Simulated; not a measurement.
**Unnamed-code run on a (001) slab of AgI (cut from a parent of space group no. 186; 8 atoms in the cell): self-consistent single point**

Level of theory: PBE (plane waves, PAW; the unnamed code).

The input file:

Unnamed-code input:
```yaml
crystal:
  lattice:
    - [4.50628000, 0.00000000, 0.00000000]
    - [-2.25314000, 3.90255300, 0.00000000]
    - [0.00000000, 0.00000000, 23.80120000]
  atoms:
    - { symbol: Ag, position: [0.00000000, 0.00000000, 0.30662700] }
    - { symbol: Ag, position: [0.00000000, 0.00000000, 0.62725000] }
    - { symbol: Ag, position: [0.66666700, 0.33333300, 0.37267400] }
    - { symbol: Ag, position: [0.33333300, 0.66666700, 0.69329700] }
    - { symbol: I, position: [0.00000000, 0.00000000, 0.74791200] }
    - { symbol: I, position: [0.00000000, 0.00000000, 0.42728900] }
    - { symbol: I, position: [0.66666700, 0.33333300, 0.25208800] }
    - { symbol: I, position: [0.33333300, 0.66666700, 0.57271100] }
kpoints:
  mp_grid: { grid: [9, 9, 1] }
hamiltonian:
  xc: pbe
  pseudopotentials: { kind: paw }
scf:
  occupations: { method: methfessel_paxton, width: 0.1 eV }
output:
  forces: true
  eigenvalues: true
  stress: true
```

Output (repeated stretches shortened):

```
WARN the atoms were moved onto the symmetric positions of the space group found under crystal.symmetry.tolerance 1.0e-5 (fractional …
WARN basis.ecutwfc = 420 eV, the default
WARN dft: RAYON_NUM_THREADS=1 ignored (pool sized by the plan → 1); use --threads N
Pseudopotentials: kind: paw
Pseudopotential: Ag, paw, valence charge 19
Pseudopotential: I, paw, valence charge 17
Crystal: 8 atoms, lattice volume = 418.568 Å³
Basis set: ecut = 420 eV, 8209 PW (Γ), exchange–correlation on 64×64×320 points (8 copies of the dense FFT grid, shifted against one another)
Bands: 87, of which v1, the nominal top of the filled ones, is band 72 counted from 1 (71 counted from 0)
Symmetry: 6 space group operations
Space group: P3m1 (ITA 156), of the structure as read, at distance tolerance 7.5e-5 Å
k-points: 12 of 81 (time reversal used)
Initial density: superposition of atomic densities (neutral atoms: chi_scale 0, normalization atom), corrected by the library's trained network
Initial wavefunctions: pseudopotential atomic-orbital guess
Eigensolver: davidson
Functional: x = pbe(κ = 0.804, μ = 0.2195149727645171), c = pbe(β = 0.06672455060314922)
SCF iter   1: F=—  HF=-60415.868271 eV  |F-HF|=—  |Δ(HF+E_count)|=         —  Δρ=7.74e-4  dr2=5.15e-3  ethr=1.77e-3  ⟨swp⟩=8.2  Hψ=4571  notcnv=0  defer=18
all-band conjugate gradients solve this SCF's bands
preconditioner: auto → Resta (q_TF=auto, 2.284 Å⁻¹)
SCF iter   2: F=—  HF=-60415.870063 eV  |F-HF|=—  |Δ(HF+E_count)|=   1.79e-3  S|Δr|=    0.00e0  Δρ=4.95e-4  dr2=2.45e-3  ethr=3.58e-6  ⟨swp⟩=3.0  Hψ=2476  notcnv=0  defer=23
SCF iter   3: F=—  HF=-60415.870498 eV  |F-HF|=—  |Δ(HF+E_count)|=   4.35e-4  S|Δr|=    0.00e0  Δρ=2.00e-4  dr2=2.01e-4  ethr=1.70e-6  ⟨swp⟩=2.0  Hψ=1312  notcnv=0  defer=23
SCF iter   4: F=—  HF=-60415.870717 eV  |F-HF|=—  |Δ(HF+E_count)|=   2.19e-4  S|Δr|=    0.00e0  Δρ=6.94e-5  dr2=3.95e-5  ethr=1.39e-7  ⟨swp⟩=2.0  Hψ=1350  notcnv=0  defer=23
SCF iter   5: F=—  HF=-60415.870975 eV  |F-HF|=—  |Δ(HF+E_count)|=   2.58e-4  S|Δr|=    0.00e0  Δρ=2.91e-5  dr2=4.28e-6  ethr=2.74e-8  ⟨swp⟩=2.0  Hψ=1369  notcnv=0  defer=28
SCF iter   6: F=—  HF=-60415.870977 eV  |F-HF|=—  |Δ(HF+E_count)|=   2.66e-6  S|Δr|=    0.00e0  Δρ=1.88e-5  dr2=1.63e-6  ethr=2.97e-9  ⟨swp⟩=2.0  Hψ=1780  notcnv=0  defer=28
SCF iter   7: F=-60415.870977 eV  HF=-60415.870977 eV  |F-HF|=1.84e-7  |Δ(HF+E_count)|=   1.03e-7  S|Δr|=    0.00e0  Δρ=4.22e-6  dr2=9.53e-8  ethr=6.94e-11  ⟨swp⟩=12.2  Hψ=6186  notcnv=0
SCF 1 converged in 7 iterations: F = -60415.870977 eV  dr2 = 9.53e-8
SCF converged after 7 iterations
Stability not checked (fill_not_monotonic)
Free energy (F): -60415.870977 eV
Harris-Foulkes:  -60415.870977 eV  (|F-HF|=1.84e-7)
Internal energy: -60415.870977 eV  (E = F + TS)
E sigma→0 (E₀):  -60415.870977 eV
Fermi energy:    3.176173 eV
Step filling:    the computed levels leave a gap of 1.8295 eV = 18.3 smearing widths
--- Per-component energies (eV) ---
  E_band       = -3731.629681
  E_kinetic    = 2865.205300
  E_local      = -90487.219043  (includes V_loc(G=0)·N_el)
  E_nonlocal   = -34.221345
  E_hartree    = 44347.654692
  E_xc         = -1246.060869
  E_vxc        = -1446.154583  (∫ρ·V_xc dr)
  E_paw        = -34881.295056  (= ΣΔE_a)
  E_vpaw       = -3324.518320  (= ΣTr[D̂ρ^β])
  E_aug_tail   = 0.001224  (compensation charges beyond the density's cutoff)
  E_ewald      = 19020.064119
  E_smearing   = 0.000000  (= −TS)
  E_closure    = 0.000000  (closes the sum)
  Σ components = -60415.870977   (vs F -60415.870977, Δ=0.00e0)
--- Forces (eV/Å), atoms counted from 1 ---
  atom   1  Ag    -0.00000000     0.00000000    -0.05590071
  atom   2  Ag     0.00000000    -0.00000000    -0.05056376
  atom   3  Ag     0.00000000    -0.00000000     0.06174903
  atom   4  Ag     0.00000000     0.00000000     0.06177088
  atom   5  I      0.00000000     0.00000000     0.07804429
  atom   6  I      0.00000000    -0.00000000     0.01676454
  atom   7  I      0.00000000     0.00000000    -0.08402654
  atom   8  I      0.00000000    -0.00000000    -0.02782566
  max |Σ_I F_I| component: 1.21e-5 eV/Å
--- Stress (GPa, compression-positive) ---
        0.480409       0.000000       0.000000
        0.000000       0.480409       0.000000
        0.000000       0.000000       0.413314
  P = ⅓ Tr σ = 0.4580 GPa (4.580 kbar)
  The stress holds the Pulay correction. Without it, at fixed plane waves, as pw.x and ABINIT print it: P = 0.4380 GPa
--- Band table (eV; the first three rows and the last of 12) ---
  k-point 0: bands = ["-88.1604", "-88.1583", "-88.1504", "-88.1502", "-51.6912", "-51.6896", "-51.6742", "-51.6737", "-51.6728", "-51.6728", "-51.6714", "-51.6714", "-51.6483", "-51.6483", "-51.6479", "-51.6479", "-42.1809", "-42.1764", "-42.1641", [...]
  k-point 1: bands = ["-88.1603", "-88.1582", "-88.1504", "-88.1502", "-51.6912", "-51.6897", "-51.6775", "-51.6767", "-51.6730", "-51.6716", "-51.6694", "-51.6683", "-51.6484", "-51.6481", "-51.6480", "-51.6477", "-42.1809", "-42.1763", "-42.1641", [...]
  k-point 2: bands = ["-88.1602", "-88.1581", "-88.1506", "-88.1503", "-51.6913", "-51.6897", "-51.6809", "-51.6801", "-51.6735", "-51.6722", "-51.6656", "-51.6645", "-51.6488", "-51.6484", "-51.6476", "-51.6471", "-42.1808", "-42.1763", "-42.1642", [...]
  k-point 11: bands = ["-88.1599", "-88.1577", "-88.1509", "-88.1506", "-51.6913", "-51.6895", "-51.6856", "-51.6850", "-51.6756", "-51.6742", "-51.6582", "-51.6564", "-51.6519", "-51.6517", "-51.6458", "-51.6453", "-42.1808", "-42.1762", [...]
```

The run converged in 7 iterations.

The starting cell comes from a database of computed structures (which also holds hypothetical and non-ambient phases and stackings), without a prior relaxation at this level. The slab is cut from that crystal, and its faces are unrelaxed. Spin-orbit coupling is off. Spin polarisation is off, though cut faces can carry moments; a gap of a slab can lie between surface states. The two faces of this cut differ, and no dipole correction was used.

Cost on one core of a shared machine: roughly 30 s.
